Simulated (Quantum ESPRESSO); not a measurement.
Quantum ESPRESSO run on CrCuO2 (R-3m, 4 atoms in the cell): self-consistent single point

Method of the run: PBE, SSSP 1.1.2 efficiency (PBE) pseudopotentials (plane waves; Quantum ESPRESSO).

Input:

```fortran
&control
  calculation = 'scf'
  prefix = 'pwscf'
  outdir = './tmp/'
  pseudo_dir = './'
  verbosity = 'high'
  tprnfor = .true.
  tstress = .true.
/
&system
  ibrav = 5
  celldm(1) = 11.2053124388
  celldm(4) = 0.871393639158
  nat = 4
  ntyp = 3
  ecutwfc = 55
  ecutrho = 440
  occupations = 'smearing'
  smearing = 'gauss'
  degauss = 0.0147
  nspin = 2
  starting_magnetization(2) = 0.214
/
&electrons
  conv_thr = 1.0d-10
  mixing_beta = 0.3
/
ATOMIC_SPECIES
Cu    63.5460  Cu_pbe_v1.2.uspp.F.UPF
Cr    51.9961  cr_pbe_v1.5.uspp.F.UPF
O     15.9990  O.pbe-n-kjpaw_psl.0.1.UPF
ATOMIC_POSITIONS crystal
Cu    0.0000000000    0.0000000000    0.0000000000
Cr    0.5000000000    0.5000000000    0.5000000000
O     0.1066000000    0.1066000000    0.1066000000
O     0.8934000000    0.8934000000    0.8934000000
K_POINTS automatic
7 7 7  0 0 0
```

Output, abridged:

```
     file O.pbe-n-kjpaw_psl.0.1.UPF: wavefunction(s)  2P renormalized
     G-vector sticks info
     --------------------
     sticks:   dense  smooth     PW     G-vecs:    dense   smooth      PW
     Sum        2147    1087    355                46631    16587    3149

     bravais-lattice index     =            5
     lattice parameter (alat)  =      11.2053  a.u.
     unit-cell volume          =     299.6611 (a.u.)^3
     number of atoms/cell      =            4
     number of atomic types    =            3
     number of electrons       =        45.00
     number of Kohn-Sham states=           28
     kinetic-energy cutoff     =      55.0000  Ry
     charge density cutoff     =     440.0000  Ry
     scf convergence threshold =      1.0E-10
     mixing beta               =       0.3000
     number of iterations used =            8  plain     mixing
     Exchange-correlation= SLA  PW   PBX  PBC
                           (   1   4   3   4   0   0   0)

     crystal axes: (cart. coord. in units of alat)
               a(1) = (   0.253581  -0.146405   0.956171 )
               a(2) = (   0.000000   0.292810   0.956171 )
               a(3) = (  -0.253581  -0.146405   0.956171 )

     reciprocal axes: (cart. coord. in units 2 pi/alat)
               b(1) = (  1.971759 -1.138395  0.348613 )
               b(2) = (  0.000000  2.276791  0.348613 )
               b(3) = ( -1.971759 -1.138395  0.348613 )

     ./Cu_pbe_v1.2.uspp.F.UPF
     Pseudo is Ultrasoft + core correction, Zval = 19.0
     Using radial grid of  867 points,  6 beta functions with:
     Q(r) pseudized with  8 coefficients,  rinner =    1.150   1.150   1.150
                                                       1.150   1.150

     ./cr_pbe_v1.5.uspp.F.UPF
     Pseudo is Ultrasoft + core correction, Zval = 14.0
     Using radial grid of  857 points,  6 beta functions with:
   [... lines left out ...]
         3        O      tau(   3) = (   0.0000000  -0.0000000   0.3057834  )
         4        O      tau(   4) = (   0.0000000  -0.0000000   2.5627287  )

   Crystallographic axes

     site n.     atom                  positions (cryst. coord.)
         1        Cu     tau(   1) = (  0.0000000  0.0000000  0.0000000  )
         2        Cr     tau(   2) = (  0.5000000  0.5000000  0.5000000  )
         3        O      tau(   3) = (  0.1066000  0.1066000  0.1066000  )
         4        O      tau(   4) = (  0.8934000  0.8934000  0.8934000  )

     number of k points=    44  Gaussian smearing, width (Ry)=  0.0147
                       cart. coord. in units 2pi/alat
        k(    1) = (   0.0000000   0.0000000   0.0000000), wk =   0.0029155
        k(    2) = (  -0.2816798  -0.1626279   0.0498018), wk =   0.0174927
        k(    3) = (  -0.5633596  -0.3252558   0.0996037), wk =   0.0174927
   [... 41 lines left out ...]

     Dense  grid:    46631 G-vectors     FFT dimensions: (  75,  75,  75)

     Smooth grid:    16587 G-vectors     FFT dimensions: (  54,  54,  54)

     Initial potential from superposition of free atoms

     starting charge      43.0000, renormalised to      45.0000

     negative rho (up, down):  4.680E-04 3.000E-04
     Self-consistent Calculation

     iteration #  1     ecut=    55.00 Ry     beta= 0.30
     Davidson diagonalization with overlap

---- Real-time Memory Report at c_bands before calling an iterative solver
           229 MiB given to the printing process from OS
           160 MiB allocation reported by mallinfo(arena+hblkhd)
------------------
     ethr =  1.00E-02,  avg # of iterations =  3.5

     negative rho (up, down):  1.809E-04 9.431E-04

     total energy              =    -660.08255578 Ry
     estimated scf accuracy    <       7.36441024 Ry

     total magnetization       =     2.45 Bohr mag/cell
     absolute magnetization    =     2.66 Bohr mag/cell

     iteration #  2     ecut=    55.00 Ry     beta= 0.30
     Davidson diagonalization with overlap

---- Real-time Memory Report at c_bands before calling an iterative solver
           332 MiB given to the printing process from OS
           204 MiB allocation reported by mallinfo(arena+hblkhd)
------------------
     ethr =  1.00E-02,  avg # of iterations =  3.1

   [... lines left out ...]
------------------
     ethr =  8.98E-13,  avg # of iterations =  3.1

     negative rho (up, down):  0.000E+00 4.378E-03

     total energy              =    -662.73995912 Ry
     estimated scf accuracy    <          1.3E-10 Ry

     total magnetization       =     3.00 Bohr mag/cell
     absolute magnetization    =     3.09 Bohr mag/cell

     iteration # 19     ecut=    55.00 Ry     beta= 0.30
     Davidson diagonalization with overlap

---- Real-time Memory Report at c_bands before calling an iterative solver
           355 MiB given to the printing process from OS
           213 MiB allocation reported by mallinfo(arena+hblkhd)
------------------
     ethr =  2.85E-13,  avg # of iterations =  2.1

     negative rho (up, down):  0.000E+00 4.379E-03

     Magnetic moment per site  (integrated on atomic sphere of radius R)
     atom   1 (R=0.126)  charge= 16.1112  magn=  0.0011
     atom   2 (R=0.140)  charge= 11.0060  magn=  2.4515
     atom   3 (R=0.126)  charge=  5.0560  magn= -0.0061
     atom   4 (R=0.126)  charge=  5.0560  magn= -0.0061
     End of self-consistent calculation

 ------ SPIN UP ------------

          k = 0.0000 0.0000 0.0000 (  2065 PWs)   bands (ev):

  -100.5559 -61.6880 -58.1452 -57.8675 -57.8675 -33.0218 -32.9610 -32.9610
    -8.7943  -7.3833   3.1710   5.6719   5.6719   7.3694   7.5191   8.5246
     8.5246   9.3156   9.3156   9.5136   9.5136  10.2259  10.2259  10.5782
    13.7149  14.0772  14.0772  17.8471

     occupation numbers
     1.0000   1.0000   1.0000   1.0000   1.0000   1.0000   1.0000   1.0000
     1.0000   1.0000   1.0000   1.0000   1.0000   1.0000   1.0000   1.0000
     1.0000   1.0000   1.0000   1.0000   1.0000   1.0000   1.0000   1.0000
     0.0000   0.0000   0.0000   0.0000

          k =-0.2817-0.1626 0.0498 (  2071 PWs)   bands (ev):

  -100.5558 -61.6847 -58.1450 -57.8694 -57.8680 -33.0164 -32.9915 -32.9677
    -8.6119  -7.4000   3.4395   5.2626   5.7986   7.0838   7.6819   8.0558
     8.2835   9.2901   9.4346   9.5251   9.5538  10.3979  10.5974  10.6618
    13.6083  13.9657  14.0454  18.6757

     occupation numbers
     1.0000   1.0000   1.0000   1.0000   1.0000   1.0000   1.0000   1.0000
     1.0000   1.0000   1.0000   1.0000   1.0000   1.0000   1.0000   1.0000
     1.0000   1.0000   1.0000   1.0000   1.0000   1.0000   1.0000   1.0000
     0.0000   0.0000   0.0000   0.0000

   [... 42 blocks of this kind left out ...]

 ------ SPIN DOWN ----------

          k = 0.0000 0.0000 0.0000 (  2065 PWs)   bands (ev):

  -100.5598 -58.5873 -58.1461 -57.8711 -57.8711 -29.9349 -29.9349 -29.9221
    -8.7223  -7.3581   3.4983   6.1275   6.1275   7.3905   7.5878   8.5124
     8.5124   9.3383   9.3383   9.7069   9.7069  12.9918  13.2880  13.2880
    14.5796  15.4911  15.4911  18.2602

     occupation numbers
     1.0000   1.0000   1.0000   1.0000   1.0000   1.0000   1.0000   1.0000
     1.0000   1.0000   1.0000   1.0000   1.0000   1.0000   1.0000   1.0000
     1.0000   1.0000   1.0000   1.0000   1.0000   0.0000   0.0000   0.0000
     0.0000   0.0000   0.0000   0.0000

          k =-0.2817-0.1626 0.0498 (  2071 PWs)   bands (ev):

  -100.5596 -58.5837 -58.1459 -57.8731 -57.8717 -29.9716 -29.9428 -29.9148
   [... lines left out ...]
     the Fermi energy is    11.9312 ev
!    total energy              =    -662.73995913 Ry
   [... lines left out ...]
     one-center paw contrib.   =     -19.02141301 Ry
      -> PAW hartree energy AE =      53.84222447 Ry
      -> PAW hartree energy PS =     -53.58362734 Ry
      -> PAW xc energy AE      =     -33.58263584 Ry
      -> PAW xc energy PS      =      14.30262571 Ry
      -> total E_H with PAW    =     233.09130636 Ry
      -> total E_XC with PAW   =     -95.55825042 Ry

     total magnetization       =     3.00 Bohr mag/cell
     absolute magnetization    =     3.09 Bohr mag/cell

     convergence has been achieved in  19 iterations

     negative rho (up, down):  0.000E+00 4.379E-03

     Forces acting on atoms (cartesian axes, Ry/au):

     atom    1 type  1   force =     0.00000000   -0.00000000    0.00000000
     atom    2 type  2   force =     0.00000000   -0.00000000   -0.00000000
     atom    3 type  3   force =     0.00000000    0.00000000    0.03550443
     atom    4 type  3   force =    -0.00000000    0.00000000   -0.03550443

     Total force =     0.050211     Total SCF correction =     0.000003

     negative rho (up, down):  0.000E+00 4.379E-03
          total   stress  (Ry/bohr**3)                   (kbar)     P=       14.36
  -0.00004602  -0.00000000  -0.00000000           -6.77       -0.00       -0.00
   0.00000000  -0.00004602  -0.00000000            0.00       -6.77       -0.00
  -0.00000000  -0.00000000   0.00038495           -0.00       -0.00       56.63

   JOB DONE.
```

The run converged in 19 iterations.

The starting cell was generated: these elements placed on a structure prototype, without a prior relaxation; it need not be a known phase or ordering of this composition. Its lattice was rescaled by a random factor within 2.5 % of one. With one magnetic atom in the cell only a parallel order is possible.

Cost on one core of a shared machine: roughly 7 min.
